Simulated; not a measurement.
# A computed series for SiC: pressure series

Base system: SiC (space group Pnma, No. 62; a = 5.814 Å, b = 3.125 Å, c = 5.189 Å).

Cell and atoms are relaxed at each pressure.

The values are results of Kohn–Sham DFT with the PBEsol functional, run with PAW and 420 eV plane waves, no spin-orbit coupling, not measurements.

Candidates:
(a) P = 10 GPa
(b) P = 7.5 GPa
(c) P = 0.3 GPa

Base values:

* **Smallest direct gap**: 3.01 eV

Q: Order them by smallest direct gap, lowest first.

A: (c) P = 0.3 GPa (3.02 eV), (b) P = 7.5 GPa (3.23 eV), (a) P = 10 GPa (3.28 eV)

Relaxations can't break the symmetry they start with, and stability was not tested. SiC in this structure type is a model phase that may not exist. This is not the ambient-pressure structure of SiC.
